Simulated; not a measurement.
## BN: pressure 2.1 GPa

Take BN in the zinc blende structure (space group F-43m, No. 216; a = 3.581 Å) as the base.

The change: cell and atoms relaxed at a pressure of 2.1 GPa.

Calculations: plane-wave PAW DFT at the LDA level (unnamed code 420 eV), scalar-relativistic without spin-orbit coupling. Settings: 16×16×16 k-points, 0.05 eV Fermi–Dirac smearing.

```tsv
quantity	base	changed	shift
volume per atom	5.74 Å³	5.71 Å³	-0.03 Å³
lattice parameter a	3.581 Å	3.574 Å	-0.0062 Å
shortest interatomic distance	1.550 Å	1.548 Å	-0.0027 Å
enthalpy H = E + PV relative to the base's energy	–	+0.07 eV/atom	–
band gap	4.39 eV	4.40 eV	+0.01 eV
gap character	indirect, Γ → X	indirect, Γ → X	–
smallest direct gap	8.83 eV	8.85 eV	+0.02 eV
electron mass	0.90 mₑ along k, 0.30 mₑ across (at X)	0.89 mₑ along k, 0.30 mₑ across (at X)	–
hole mass (degenerate bands, along [100])	0.52, 0.52, 0.53 mₑ (at Γ)	0.51, 0.51, 0.54 mₑ (at Γ)	–
```

Load acts through the strain it causes; cell and atoms are relaxed under it. Masses are band curvatures over ±0.01 Å⁻¹ around the edge. Along k means along the line from Γ to the band edge. Whether these cells are dynamically stable was not tested.
